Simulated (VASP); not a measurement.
# Si: energy against volume

Si (diamond, Fd-3m, 20.075 Å³/atom and stress up to 0.01 GPa in the relaxed cell, cube axes along x, y and z) under an equal strain ε along all three axes. PBEsol in VASP (plane waves, PAW), 480 eV, 10×10×10 Γ-centred mesh, Gaussian smearing 0.05 eV; ions are relaxed, or left where forces stay under 0.02 eV/Å, within the symmetry of each cell.

Here V stands for volume and E for E less E0.

```
volume (Å³/atom)  E less E0 (meV/atom)  pressure (GPa)
----------------  --------------------  --------------
18.895                           22.65            6.46
19.185                           12.54            4.68
19.479                            5.50            3.02
19.776                            1.36            1.46
20.075                            0.00            0.00
20.378                            1.29           -1.36
20.684                            5.09           -2.62
20.992                           11.28           -3.80
21.304                           19.75           -4.90
21.937                               ?               ?
```

Taking the third-order Birch-Murnaghan form, a cubic in V^(-2/3) for E over the 9 complete rows: With u = V^(-2/3) - 0.135, the rows have u = 0.005962, 0.004538, 0.003130, 0.001744, 0.000383, -0.000963, -0.002288, -0.003589, -0.004875. Least squares gives E = 0.103 - 539.5·u + 719930·u² + 792672·u³. Residuals (row less fit): 0.005, -0.015, 0.008, 0.004, -0.002, 0.001, -0.007, 0.004, -0.001; standard error 0.009 (degrees of freedom: 5). Its minimum lies at u = 0.000374, so V0 = (0.135374)^(-3/2) = 20.08. There d²E/du² = 1442000 and d³E/du³ = 4756000, so B0 = (4/9) × 20.08^(-7/3) × 1442000 × 0.160218 = 93.7 GPa (the last factor turns the table's units into GPa).

Q: Estimate the missing E (V = 21.937); what did the run itself give?

A: u = -0.007391, so E = 0.103 - 539.5 × (-0.007391) + 719930 × (-0.007391)² + 792672 × (-0.007391)³ = 43.098 meV/atom. The calculation gives 43.06 meV/atom, 0.038 meV/atom below the prediction (0.1 % of the range of E in the table). The row lies outside the fitted rows, so this is an extrapolation. From the scatter of the fitted rows alone, a prediction at this place has a standard error of 0.036 meV/atom, so the miss is 1.1 times that.

Other structures, which can take over under pressure, weren't tried. The same form fitted to the pressure column gives B0' = 4.3. Rows are the converged runs of the series near zero and its far end; series whose fitted rows scatter by over a few per cent of the range, as at a crossing or softening among them, aren't shown in this form.
